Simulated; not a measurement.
**Fluorite SrF2: smallest direct gap on the k points sampled by level of theory**

No measured value is used here.

```tsv
level (code)	value (eV)
LDA+SOC	6.64
PBEsol+SOC	[?]
r²SCAN+SOC	7.65
PBE0	9.86
r²SCAN0	10.22
Hartree–Fock	18.47
G0W0@PBE	[?]
```

Fill in the missing entries.


- PBEsol+SOC, value (eV): 6.86
- G0W0@PBE, value (eV): 10.76

At these levels the smallest gap is indirect and lower: LDA+SOC 6.57, PBEsol+SOC 6.79, r²SCAN+SOC 7.57, PBE0 9.76, r²SCAN0 10.12, Hartree–Fock 18.40, G0W0@PBE 10.65 eV. Computed values are for a static lattice. Levels without +SOC have no spin–orbit coupling; where heavier elements are present it shifts gaps, mostly down, and can invert bands.  Values are at the measured cell. Cutoffs and k meshes differ between the levels. The program's density-functional and Hartree–Fock values are scalar-relativistic unless marked +SOC, with PAW data made under PBE.
